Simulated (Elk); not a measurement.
## Input and output of a self-consistent single point for CoSn (P6/mmm, 6 atoms in the cell) (Elk)

Method: PBE, all-electron FP-LAPW, Elk's shipped species files, APW+lo basis with extra local orbitals (Elk).

This input was run:

```
tasks
  0

xctype
  20

tforce
  .true.

rgkmax
  8.0

gmaxvr
  18.0

lmaxapw
  10

lmaxo
  8

nxlo
  2

lorbcnd
  .true.

lradstp
  2

nrmtscf
  2.0

rmtscf
  0.92

lmaxi
  4

stype
  3

swidth
  0.00367493

avec
    9.9165532315    0.0000000084    0.0000000000
   -4.9582766230    8.5879870122    0.0000000000
    0.0000000000    0.0000000000    7.9157717182

sppath
  './'

atoms
  2   : nspecies
  'Co.in'   : spfname
  3   : natoms; atposl, bfcmt below
  0.0000000000  0.5000000000  0.0000000000    0.0 0.0 0.0
  0.5000000000  0.0000000000  0.0000000000    0.0 0.0 0.0
  0.5000000000  0.5000000000  0.0000000000    0.0 0.0 0.0
  'Sn.in'   : spfname
  3   : natoms; atposl, bfcmt below
  0.6666666667  0.3333333333  0.5000000000    0.0 0.0 0.0
  0.3333333333  0.6666666667  0.5000000000    0.0 0.0 0.0
  0.0000000000  0.0000000000  0.0000000000    0.0 0.0 0.0

ngridk
  6 6 7
```

Output, abridged:

```
│ Elk code version 10.2.4 │

All units are atomic (Hartree, Bohr, etc.)

│ Ground-state run starting from atomic densities │

Lattice vectors :
   9.916553232      0.8400000000E-08   0.000000000
  -4.958276623       8.587987012       0.000000000
   0.000000000       0.000000000       7.915771718

Unit cell volume      :    674.1326906
Brillouin zone volume :   0.3679545836

Muffin-tin inner radius fraction :   0.1000000000E-01

Nuclei treated as point charges

Species :    1 (Co)
 parameters loaded from : Co.in
 name : cobalt
 nuclear charge    :   -27.00000000
 electronic charge :    27.00000000
 atomic mass :    107428.6517
 muffin-tin radius :    2.208000000
 number of radial points in muffin-tin :    999
 atomic positions (lattice), magnetic fields (Cartesian) :
   1 :   0.00000000  0.00000000  0.00000000    0.00000000  0.00000000  0.00000000
   2 :   0.50000000  0.50000000  0.00000000    0.00000000  0.00000000  0.00000000
   3 :   0.50000000  0.00000000  0.00000000    0.00000000  0.00000000  0.00000000

Species :    2 (Sn)
 parameters loaded from : Sn.in
 name : tin
 nuclear charge    :   -50.00000000
 electronic charge :    50.00000000
 atomic mass :    216395.0920
 muffin-tin radius :    2.392000000
 number of radial points in muffin-tin :   1199
 atomic positions (lattice), magnetic fields (Cartesian) :
   1 :  -0.33333333 -0.16666667  0.50000000    0.00000000  0.00000000  0.00000000
   2 :   0.33333333  0.16666667  0.50000000    0.00000000  0.00000000  0.00000000
   3 :   0.00000000  0.50000000  0.00000000    0.00000000  0.00000000  0.00000000

Total number of atoms per unit cell :    6

Spin treatment :
 spin-unpolarised

Number of Bravais lattice symmetries :   24
Number of crystal symmetries         :   24
Crystal has inversion symmetry
Real symmetric eigensolver will be used

k-point grid :      6     6     7
k-point offset :    0.000000000       0.000000000       0.000000000
   [... lines left out ...]
 potential will be trimmed for |G| > 2 gkmax
Constant for pseudocharge density :   11
Radial integration step length :    2

G-vector grid sizes :     60    60    48
Number of G-vectors :    66369

Maximum angular momentum used for
 APW functions                      :   10
 outer part of muffin-tin           :    8
 inner part of muffin-tin           :    4

Total nuclear charge    :   -231.0000000
Total core charge       :    126.0000000
Total valence charge    :    105.0000000
Total excess charge     :    0.000000000
Total electronic charge :    231.0000000

Effective Wigner radius, rₛ :   0.8865058372

Number of empty states         :   24
Total number of valence states :   77
Total number of core states    :  126

Conduction state local-orbitals added automatically
Total number of local-orbitals :  684

Exchange-correlation functional :     20     0     0
 Perdew-Burke-Ernzerhof, Phys. Rev. Lett. 77, 3865 (1996)
 gradient requirement :    1
 generalised gradient approximation (GGA)

Smearing type :    3
 Fermi-Dirac
Smearing width :   0.3674930000E-02
Effective electronic temperature (K) :    1160.451112

Mixing type :    3
 Broyden mixing, J. Phys. A: Math. Gen. 17, L317 (1984)

Kohn-Sham potential initialised from atomic data
│ Self-consistent loop started │
│ Loop number : 1 │
 total energy                :     -22775.8525195
│ Loop number : 2 │
 total energy                :     -22772.2219065
RMS change in Kohn-Sham potential (target) :   0.4369813190     (  0.1000000000E-05)
Absolute change in total energy (target)   :    3.630612983     (  0.1000000000E-03)
│ Loop number : 3 │
 total energy                :     -22763.9872709
RMS change in Kohn-Sham potential (target) :   0.3486178433     (  0.1000000000E-05)
Absolute change in total energy (target)   :    9.142288865     (  0.1000000000E-03)
│ Loop number : 4 │
 total energy                :     -22754.7746701
RMS change in Kohn-Sham potential (target) :   0.2783870437     (  0.1000000000E-05)
Absolute change in total energy (target)   :    11.49817294     (  0.1000000000E-03)
│ Loop number : 5 │
 total energy                :     -22732.8725037
RMS change in Kohn-Sham potential (target) :   0.1199723152     (  0.1000000000E-05)
Absolute change in total energy (target)   :    24.77670972     (  0.1000000000E-03)
   [... lines left out ...]
Absolute change in total energy (target)   :   0.2214490560E-02 (  0.1000000000E-03)
│ Loop number : 15 │
 total energy                :     -22717.8288886
RMS change in Kohn-Sham potential (target) :   0.9337068074E-05 (  0.1000000000E-05)
Absolute change in total energy (target)   :   0.3308119718E-02 (  0.1000000000E-03)
│ Loop number : 16 │
 total energy                :     -22717.8278462
RMS change in Kohn-Sham potential (target) :   0.8543081635E-06 (  0.1000000000E-05)
Absolute change in total energy (target)   :   0.1869393505E-02 (  0.1000000000E-03)
│ Loop number : 17 │
 total energy                :     -22717.8279575
RMS change in Kohn-Sham potential (target) :   0.2387554217E-06 (  0.1000000000E-05)
Absolute change in total energy (target)   :   0.3560667465E-03 (  0.1000000000E-03)
│ Loop number : 18 │
 total energy                :     -22717.8279973
RMS change in Kohn-Sham potential (target) :   0.3207664828E-06 (  0.1000000000E-05)
Absolute change in total energy (target)   :   0.4917219121E-04 (  0.1000000000E-03)
Convergence targets achieved

│ Loop number : 19 │

Energies :
 Fermi                       :     0.345436739473
 sum of eigenvalues          :     -13581.3825771
 electron kinetic            :      23757.5324231
 core electron kinetic       :      22641.5543620
 Coulomb                     :     -45799.7781358
 Coulomb potential           :     -36458.5408104
 nuclear-nuclear             :     -2237.65066156
 electron-nuclear            :     -50665.7141382
 Hartree                     :      7103.58666392
 Madelung                    :     -27570.5077307
 xc potential                :     -880.374189859
 exchange                    :     -663.615724111
 correlation                 :     -11.9618641250
 electron entropic           :    -0.473453487643E-02
 total energy                :     -22717.8280355

Density of states at Fermi energy :    92.77616476
 (states/Hartree/unit cell)

Estimated indirect band gap :   0.3719286321E-02
 from k-point     17 to k-point     21
Estimated direct band gap   :   0.1120344437E-01
 at k-point     21

Charges :
 core                        :    126.0000000
 valence                     :    105.0000000
 interstitial                :    10.14035641
 muffin-tins (core leakage)
  species :    1 (Co)
   atom    1                 :    25.89033432     (  0.1298648895E-02)
   atom    2                 :    25.89033432     (  0.1298648895E-02)
   atom    3                 :    25.89033432     (  0.1298648895E-02)
  species :    2 (Sn)
   atom    1                 :    47.76147381     (  0.2318143245E-03)
   atom    2                 :    47.76147381     (  0.2318143245E-03)
   atom    3                 :    47.66569301     (  0.2297811392E-03)
 total in muffin-tins        :    220.8596436
 total calculated charge     :    230.9951360
 total charge                :    231.0000000
 error                       :   0.4864009674E-02

│ Self-consistent loop stopped │

Forces :
 species :    1 (Co)
  atom :    1
   Hellmann-Feynman          :     0.00000000    0.00000000    0.00000000
   IBS                       :    -0.00000000    0.00000000    0.00000000
   [... lines left out ...]
  atom :    2
   Hellmann-Feynman          :     0.00000000    0.00000000    0.00000000
   IBS                       :     0.00000000    0.00000000   -0.00000000
   total force               :     0.00000000    0.00000000    0.00000000
   total magnitude           :     0.00000000
  atom :    3
   Hellmann-Feynman          :     0.00000000    0.00000000    0.00000000
   IBS                       :    -0.00000000   -0.00000000   -0.00000000
   total force               :     0.00000000    0.00000000    0.00000000
   total magnitude           :     0.00000000
 species :    2 (Sn)
  atom :    1
   Hellmann-Feynman          :     0.00000000    0.00000000   -0.00000000
   IBS                       :    -0.00000000   -0.00000000    0.00000000
   total force               :    -0.00000000   -0.00000000    0.00000000
   total magnitude           :     0.00000000
  atom :    2
   Hellmann-Feynman          :    -0.00000000    0.00000000   -0.00000000
   IBS                       :     0.00000000   -0.00000000    0.00000000
   total force               :     0.00000000    0.00000000    0.00000000
   total magnitude           :     0.00000000
  atom :    3
   Hellmann-Feynman          :    -0.00000000    0.00000000    0.00000000
   IBS                       :     0.00000000    0.00000000    0.00000000
   total force               :     0.00000000    0.00000000    0.00000000
   total magnitude           :     0.00000000
```

The run converged in 19 iterations. The count includes the last loop, which Elk runs after its targets are met.

The starting cell comes from a database of computed structures (which also holds hypothetical and non-ambient phases and stackings), without a prior relaxation at this level. Its lattice was rescaled by a random factor within 2.5 % of one. Spin polarisation is off. Values depend on the basis (sphere radii, cutoffs, local orbitals), which need not be converged. The log's line on a gap gives a spacing of levels on this mesh, which the program prints for metals too.

Cost on one core of a shared machine: roughly 5 min.
